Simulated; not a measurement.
EuO with two functionals, pressure 0.3 GPa

Take EuO in the rock salt structure (space group Fm-3m, No. 225; a = 5.0616 Å; ferromagnetic) as the base.

(Cell as relaxed with PBE.)

Levels (PAW): PBE (420 eV, no spin-orbit coupling); r2SCAN (500 eV, spin-orbit coupling left out).

Each level relaxes its own structure.

```
base                      PBE    r2SCAN
-------------------  --------  --------
volume per atom      16.21 Å³  16.07 Å³
lattice parameter a   5.062 Å   5.047 Å
band gap                 zero      zero
largest site moment   6.58 μB   6.65 μB
```

One thing is altered: cell and atoms relaxed at a pressure of 0.3 GPa.

| quantity | PBE | r2SCAN |
|---|---|---|
| shortest interatomic distance | 2.528 Å | 2.521 Å |
| largest site moment | 6.58 μB | 6.65 μB |

PBE's shortest interatomic distance lies 0.007 Å above r2SCAN's (0.3 %); PBE's largest site moment lies 0.07 μB below r2SCAN's. Neither level is exact; r2SCAN is the comparison here, not a measurement.

The magnetic state is the one reached from the starting moments; it is ferromagnetic, as is real EuO at low temperature. The state of the 4f shell was not checked for lower solutions. Load acts through the strain it causes; cell and atoms are relaxed under it. Whether these cells are dynamically stable was not tested. No Hubbard U is applied, and both levels make EuO a metal, whereas the real material is a semiconductor.
